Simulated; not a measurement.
Bi on the Li site (Bi_Li) in ferroelectric LiNbO3: one set of geometries, relaxed with PBE, evaluated (PAW, plane waves to 420 eV, 500 eV under r2SCAN) with PBE, r2SCAN.

Set-up: 120-site cell; 2×2×2 Γ-centred k-points; start: the Li site; charged states image-corrected; no spin–orbit coupling; energies good to tenths of an eV; under PBE the electron added at charge +1 is spread over many atoms and its level lies within that error of the conduction-band edge, so it may be a band electron and not a state bound at Bi; flagged in the runs: a host whose relaxation on this sampling wasn't shown to rest, a strain field that reaches the edge of the cell.

```json
[
 {"quantity": "host gap (eV)", "PBE": "3.53", "r2SCAN": "[?]"},
 {"quantity": "ε(+2/+1) above the VBM (eV)", "PBE": "3.33", "r2SCAN": "[?]"},
 {"quantity": "largest moment on one atom at charge +1 (μB)", "PBE": "0.11", "r2SCAN": "[?]"}
]
```

Given the lower rungs, what does r2SCAN give?


- host gap (eV), r2SCAN: 3.94
- ε(+2/+1) above the VBM (eV), r2SCAN: 3.71
- largest moment on one atom at charge +1 (μB), r2SCAN: 0.13

The program is a code for electronic structure.
